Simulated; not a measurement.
## Response to strain in PbTe

Start from PbTe in the rock salt structure (space group Fm-3m, No. 225; a = 6.442 Å).

Strains are applied to the cell and any free atomic positions relax.

The values are results of Kohn–Sham DFT with the PBEsol functional, run with PAW and 420 eV plane waves, no SOC, not measurements.

Notes on the quantities. energy relative to the base: free energy F.

| change | energy relative to the base | band gap | electron mass | width of the top valence band |
|---|---|---|---|---|
| base | 0 meV/atom | 0.65 eV | 0.26 mₑ along k, 0.098 mₑ across (at L) | 2.86 eV |
| isotropic strain −3.00 % | +42 meV/atom | 0.42 eV | 0.19 mₑ along k, 0.094 mₑ across (at L) | 3.46 eV |
| isotropic strain −2.00 % | +18 meV/atom | 0.50 eV | 0.22 mₑ along k, 0.095 mₑ across (at L) | 3.25 eV |
| isotropic strain −1.50 % | +10 meV/atom | 0.54 eV | 0.23 mₑ along k, 0.096 mₑ across (at L) | 3.15 eV |
| isotropic strain −1.00 % | +4.4 meV/atom | 0.58 eV | 0.24 mₑ along k, 0.097 mₑ across (at L) | 3.05 eV |
| isotropic strain +0.50 % | +1.0 meV/atom | 0.68 eV | 0.27 mₑ along k, 0.099 mₑ across (at L) | 2.77 eV |
| isotropic strain +1.00 % | +4.0 meV/atom | 0.71 eV | 0.28 mₑ along k, 0.099 mₑ across (at L) | 2.68 eV |
| isotropic strain +1.50 % | +8.9 meV/atom | 0.74 eV | 0.28 mₑ along k, 0.10 mₑ across (at L) | 2.60 eV |
| isotropic strain +2.00 % | +16 meV/atom | 0.76 eV | 0.29 mₑ along k, 0.10 mₑ across (at L) | 2.51 eV |
| isotropic strain +3.00 % | +34 meV/atom | 0.81 eV | 0.31 mₑ along k, 0.10 mₑ across (at L) | 2.35 eV |

Spin-orbit coupling, missing from the scalar runs, can matter with Pb and Te. Effective masses come from finite differences of ±0.01 Å⁻¹. Along k means along the line from Γ to the band edge. No phonon test of stability was made.
